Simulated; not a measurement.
**Response to strain in CsSnI3**

Consider CsSnI3 in the cubic perovskite structure (space group Pm-3m, No. 221; a = 6.271 Å). Axes: x, y, z lie along the cube axes.

Strains are applied to the cell and any free atomic positions relax; under biaxial strain the out-of-plane vector relaxes too; under stress the whole cell relaxes.

Computed with DFT with PBE, PAW potentials and a 420 eV plane-wave cutoff, without spin-orbit coupling.

Candidates:
(a) biaxial strain +1.51 %, plane normal [001], relaxed out of plane
(b) strain tensor (xx, yy, zz, yz, xz, xy) = (−0.91, −1.63, +2.14, −0.86, +1.06, −0.98) %
(c) uniaxial stress, 5 GPa compression along z

Before the change:

```
Property    Value
--------  -------
Band gap  0.45 eV
```

Problem. Order them by band gap, highest first.

Solution. (a) biaxial strain +1.51 %, plane normal [001], relaxed out of plane (0.53 eV), (b) strain tensor (xx, yy, zz, yz, xz, xy) = (−0.91, −1.63, +2.14, −0.86, +1.06, −0.98) % (0.28 eV), (c) uniaxial stress, 5 GPa compression along z (zero)

With I present, leaving out spin-orbit coupling can change the band edges. Beyond what the load breaks, stability against distortions was not tested. The final runs are not spin-polarised. Many cubic perovskites are stable only at high temperature; tilts and polar distortions were not tested. The zero or small gap of CsSnI3 under strain tensor (xx, yy, zz, yz, xz, xy) = (−0.91, −1.63, +2.14, −0.86, +1.06, −0.98) % and CsSnI3 under uniaxial stress, 5 GPa compression along z can change with the level of theory.
